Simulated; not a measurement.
**TlBr: thickness series**

The reference is TlBr in the CsCl type structure (space group Pm-3m, No. 221; a = 4.053 Å). Axes: x, y, z lie along the cube axes.

Free-standing slabs (2 atom(s) a layer) normal to [110] with 15 Å of vacuum; in-plane cell held at bulk.

The values are results of PBE, no SOC, earlier PAW set, not measurements.

Before the change:

| Property | Value |
|---|---|
| Band gap | 2.00 eV |

Task: The aim is a band gap between 2.66 eV and 2.91 eV. Which of these changes reaches it?
(A) 6 layers
(B) 2 layers
(C) 1 layer
(D) 3 layers
(E) 7 layers

Result: B, 2 layers. It gives 2.75 eV; 6 layers gives 2.19 eV; 7 layers gives 2.09 eV; 1 layer gives 1.55 eV; 3 layers gives 2.03 eV. Changes not listed may reach it too

Spin-orbit coupling, missing from the scalar runs, can matter with Tl. No phonon test of stability was made.
